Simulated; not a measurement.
The (211) surface of rock-salt MgO in its 1x1 cell (cut with top plane Mg + O, bottom plane Mg + O), outermost plane spacing 0.87 Å in the ideal cut

All values below come from PBE (plane waves to 420 eV, PAW).

Set-up: 28 atoms, Mg14O14, 11.3 Å thick at the start; mesh 8x4x1; 0.025 eV smearing; dipole correction on; all atoms relaxed; start symmetry kept, larger cells not searched; no spin (no spin-polarised run to compare, though such a face may carry moments), no spin-orbit, no U. Its gap by band count is narrow, 0.17 eV on this mesh, and the smearing reaches across it.

| Quantity | Result |
|---|---|
| surface energy (mean of both faces) | 3.00 J/m² |
| surface energy before relaxation | 3.85 J/m² |
| ionisation potential (bulk valence edge below the top vacuum level) | 5.79 eV |
| energy released by relaxation | 2.34 eV |
| cost | about 11 core-minutes (a rough figure) |
